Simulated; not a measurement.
Consider the following.

```
InP
1.0
    4.14877     0.00000     0.00000
   -2.07439     3.59294     0.00000
    0.00000     0.00000     6.80958
In P
2 2
Cartesian
  2.07439   1.19765   3.40622
  0.00000   2.39529   0.00143
  2.07439   1.19765   5.95695
  0.00000   2.39529   2.55216
```

The numbers are results of PBEsol, rigid bands (plane waves, PAW, scalar-relativistic), not measurements. Cell: cell and atoms relaxed with PBEsol.

What conductivity effective mass do dilute electrons have at 300 K?

0.066 (x), 0.066 (y), 0.059 (z) mₑ.

And the band gap?

0.64 eV at this level; semilocal functionals usually fall short of the measured gap.

Rigid bands, one relaxation time for all states, no polarons. Spin-orbit coupling is left out; where it splits the top of the valence band it changes the hole mass and lowers the gap by about a third of the splitting.

InP (P6_3mc) is not the form stable at room temperature and pressure; it is a metastable, high-pressure, high- or low-temperature or hypothetical form.
